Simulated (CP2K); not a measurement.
CP2K run on CsCl (cubic Pm-3m, lowered to P4mm by the starting displacement, 2 atoms in the cell): relaxation of the atoms.

Level of theory: CP2K 2026.2 with PBE, GPW, DZVP-MOLOPT-SR-GTH basis, GTH-PBE potentials (GTH_POTENTIALS).

The change in words: one atom moved by 0.15 angstrom; EPS_SCF: 1e-06 → 1e-07; EXTRAPOLATION: default → USE_GUESS; MAX_FORCE: default → 4e-05; RMS_FORCE: default → 3e-05. Reference geometry:
```xyz
2
Lattice="4.1406 0.0000 0.0000 0.0000 4.1406 0.0000 0.0000 0.0000 4.1406" Properties=species:S:1:pos:R:3 pbc="T T T"
Cs     0.0000     0.0000     0.0000
Cl     2.0703     2.0703     2.0703
```

Reference input (self-consistent single point, DFT PBE, GPW, DZVP-MOLOPT-SR-GTH basis, GTH-PBE potentials (GTH_POTENTIALS)): CUTOFF = 500 Ry; REL_CUTOFF = 60 Ry; SMEAR/METHOD = FERMI_DIRAC; ELECTRONIC_TEMPERATURE = 232.09 K; KPOINTS/SCHEME = MONKHORST-PACK 4 4 4; GAMMA_CENTERED = T; XC_FUNCTIONAL = PBE; Cs/BASIS_SET = DZVP-MOLOPT-SR-GTH; Cs/POTENTIAL = GTH-PBE-q9; Cl/BASIS_SET = DZVP-MOLOPT-SR-GTH; Cl/POTENTIAL = GTH-PBE-q7; METHOD = GPW. This run's input differs from it in these lines:

```diff
@@ -2,3 +2,3 @@
   PROJECT scf
-  RUN_TYPE ENERGY_FORCE
+  RUN_TYPE GEO_OPT
   PRINT_LEVEL LOW
@@ -14,2 +14,3 @@
       EPS_DEFAULT 1E-10
+      EXTRAPOLATION USE_GUESS
     &END QS
@@ -22,3 +23,3 @@
       SCF_GUESS ATOMIC
-      EPS_SCF 1E-6
+      EPS_SCF 1E-7
       MAX_SCF 100
@@ -70,3 +71,3 @@
       SCALED
-      Cs       0.00000000     0.00000000     0.00000000
+      Cs       0.00000000     0.00000000     0.03622700
       Cl       0.50000000     0.50000000     0.50000000
@@ -89,2 +90,18 @@
 &END FORCE_EVAL
+&MOTION
+  &GEO_OPT
+    OPTIMIZER BFGS
+    MAX_ITER 60
+    MAX_FORCE 4E-5
+    RMS_FORCE 3E-5
+  &END GEO_OPT
+  &PRINT
+    &CELL ON
+    &END CELL
+    &RESTART OFF
+    &END RESTART
+    &RESTART_HISTORY OFF
+    &END RESTART_HISTORY
+  &END PRINT
+&END MOTION
```

The program printed (abridged):

```
 SCF WAVEFUNCTION OPTIMIZATION

  Step     Update method      Time    Convergence         Total energy    Change
     1 NoMix/Diag. 0.20E+00      -     2.05611284       -35.3024958221 -3.53E+01
     2 Broy./Diag. 0.20E+00      -     0.04690259       -34.8287002344  4.74E-01
     3 Broy./Diag. 0.20E+00      -     0.10658984       -35.1069464043 -2.78E-01
     4 Broy./Diag. 0.20E+00      -     0.01353857       -35.2666575601 -1.60E-01
     5 Broy./Diag. 0.20E+00      -     0.02325271       -35.2109799321  5.57E-02
     6 Broy./Diag. 0.20E+00      -     0.00437415       -35.2379450489 -2.70E-02
   [... 4 lines left out ...]
    11 Broy./Diag. 0.20E+00      -     0.00000486       -35.2457098561  2.56E-05
    12 Broy./Diag. 0.20E+00      -     0.00000054       -35.2457087610  1.10E-06
    13 Broy./Diag. 0.20E+00      -     0.00000054       -35.2457071853  1.58E-06
    14 Broy./Diag. 0.20E+00      -     0.00000006       -35.2457077302 -5.45E-07
  *** SCF run converged in    14 steps ***

  Overlap energy of the core charge distribution:               0.00000000000000
  Self energy of the core charge distribution:                -76.02798656344766
  Core Hamiltonian energy:                                     16.08764764150057
  Hartree energy:                                              30.88156134571174
  Exchange-correlation energy:                                 -6.18693015392573
  Electronic entropic energy:                                  -0.00000000000000
  Fermi energy:                                                 0.16158579689211

  Total energy:                                               -35.24570773016107
  Total energy (extrapolated to T->0):                        -35.24570773016107

   [... lines left out ...]
  Fermi energy:                                                 0.16140698736850
  Total energy:                                               -35.24583577728565
  Fermi energy:                                                 0.16105949699417
  Total energy:                                               -35.24608325001055
  Fermi energy:                                                 0.16105940573137
  Total energy:                                               -35.24608330458479
 ***                    GEOMETRY OPTIMIZATION COMPLETED                      ***
   [... lines left out ...]
  Electronic entropic energy:                                  -0.00000000000000
  Fermi energy:                                                 0.16105940573137

  Total energy:                                               -35.24608330458479
  Total energy (extrapolated to T->0):                        -35.24608330458479

 ENERGY| Total FORCE_EVAL ( QS ) energy [hartree]            -35.246083304584786
```

The run converged. 

Summary of the result:
* **Free energy E − TS**: -959.0948 eV
* **Top of the valence band (on the code's own zero)**: 1.77 eV
* **Gap on the k-point mesh**: 5.17 eV
* **Pressure**: 0.76 GPa
* **Relaxation steps**: 5

The starting cell has typed, rounded lattice constants, without a prior relaxation at this level. Its lattice was rescaled by up to half a per cent. For this run, on top of that: one atom moved by 0.15 angstrom. Values carry the incompleteness of an atom-centred basis.

Cost on one core of a shared machine: roughly 40 s.
